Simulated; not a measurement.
A geometry from early in the relaxation of a constructed model of the (0001) surface of 4H silicon carbide, Si-terminated, (√3x√3)R30° Ag adatom at T4 (bottom of the slab: 3 H on 3 bottom sites).

Host crystal: 4H silicon carbide, with a band gap (PBE, scalar-relativistic without spin-orbit coupling).

```
CELL_PARAMETERS angstrom
      4.64113     2.67956     0.00000
     -4.64113     2.67956     0.00000
      0.00000     0.00000    27.50000
ATOMIC_POSITIONS crystal
  C  0.00000 0.00000 0.33506
  C  0.33333 0.66667 0.33506
  C  0.66667 0.33333 0.33506
  Si 0.00000 0.33333 0.35812
  Si 0.33333 0.00000 0.35812
  Si 0.66667 0.66667 0.35812
  C  0.00000 0.33333 0.42739
  C  0.33333 0.00000 0.42739
  C  0.66667 0.66667 0.42739
  Si 0.00000 0.00000 0.45019
  Si 0.33333 0.66667 0.45019
  Si 0.66667 0.33333 0.45019
  C  0.00000 0.00000 0.51923
  C  0.33333 0.66667 0.51923
  C  0.66667 0.33333 0.51923
  Si 0.00000 0.66667 0.54229
  Si 0.33333 0.33333 0.54229
  Si 0.66667 0.00000 0.54229
  C  0.00000 0.66667 0.61155
  C  0.33333 0.33333 0.61155
  C  0.66667 0.00000 0.61155
  Si 0.00000 0.00000 0.63436
  Si 0.33333 0.66667 0.63436
  Si 0.66667 0.33333 0.63436
  H  0.00000 0.00000 0.29397
  H  0.33333 0.66667 0.29397
  H  0.66667 0.33333 0.29397
  Ag 0.00000 0.66667 0.70603
```

Model: 28-atom slab, 11.3 Å thick at the start with caps and adatoms (thin: gaps and levels are the slab's own), 6x6x1 mesh, Fermi-Dirac 0.025 eV, dipole correction, one frame; start symmetry kept, larger cells not searched; no spin (no spin-polarised run to compare, though such a face may carry moments), no spin-orbit, no U.

Problem. Which of the free atoms feel forces over three tenths of the largest in PBE, and what are they? Held atoms (counted from 1): 1, 2, 3, 4, 5, 6.

Solution. 

```csv
atom,Fx (eV/Å),Fy,Fz
C19,0.00,0.00,-2.02
H25,0.00,0.00,0.76
H26,0.00,0.00,0.76
H27,0.00,0.00,0.76
Si22,0.34,-0.20,0.47
Si23,-0.34,-0.20,0.47
Si24,0.00,0.40,0.47
```
